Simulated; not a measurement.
System: antifluorite K₂O. Method: r²SCANh (PAW).

Numerical settings: plane-wave cutoff 520 eV, 8×8×8 k mesh, Fermi–Dirac smearing 0.01 eV, scalar-relativistic PAW data made under PBE.

Cell (relaxed at this level):

```yaml
crystal:
  lattice:
    - [0.00000, 3.17462, 3.17462]
    - [3.17462, 0.00000, 3.17462]
    - [3.17462, 3.17462, 0.00000]
  atoms:
    - { symbol: K, position: [0.25000, 0.25000, 0.25000] }
    - { symbol: K, position: [0.75000, 0.75000, 0.75000] }
    - { symbol: O, position: [0.00000, 0.00000, 0.00000] }
```

Problem. What does this level give for the bulk modulus B0, band gap, smallest direct gap on the k points sampled and pressure derivative B′ of the bulk modulus?

Solution. 
bulk modulus B0: 33.4 GPa
band gap: 2.98 eV (on the SCF k mesh) (indirect)
smallest direct gap on the k points sampled: 3.51 eV
pressure derivative B′ of the bulk modulus: 4.4

The computed numbers hold no vibrational or temperature effects.
